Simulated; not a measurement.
Defect migration in CaS (Fm-3m): Ca vacancy, charge state -2. The step: one Ca atom jumps into the vacancy from a nearby Ca site; the atom moves 3.85 Å along (0.00, -0.48, -0.48) of the unit cell; the moving atom starts with neighbours 2 S at 2.80, 2 S at 2.86, 2 S at 2.92 Å and ends with 2 S at 2.80, 2 S at 2.86, 2 S at 2.92 Å. DFT values are from the program (plane-wave PAW, 420 eV unless said) in a cell of 64 host sites, spin-restricted, static, with no finite-size correction. The charge state is imposed; whether it is stable for some Fermi level was not computed. Forms of the defect that were not tried may lie lower. For the PBE band: the check of the saddle point's order was inconclusive, and it lies on a symmetry element of the cell, where a band can be held.

| Level | Forward barrier (eV) | Cost of the band or of the saddle's single point |
|---|---|---|
| CHGNet universal potential (has no charge state), its own band | 1.28 | - |
| PBE, the Γ point alone, band relaxed | 1.71 | roughly 50 core-minutes |
| PBE, a 2×2×2 k-point mesh shifted by half a step, same geometries | 1.83 | about 5 core-minutes (a rough figure) |
| r2SCAN at 500 eV, the Γ point alone, same geometries | ___ | around 2.0 core-minutes (rough) |

Problem. Some entries are withheld; supply them.

Solution. 
- r2SCAN at 500 eV, the Γ point alone, same geometries, Forward barrier (eV): 1.85

The program is an electronic-structure code.
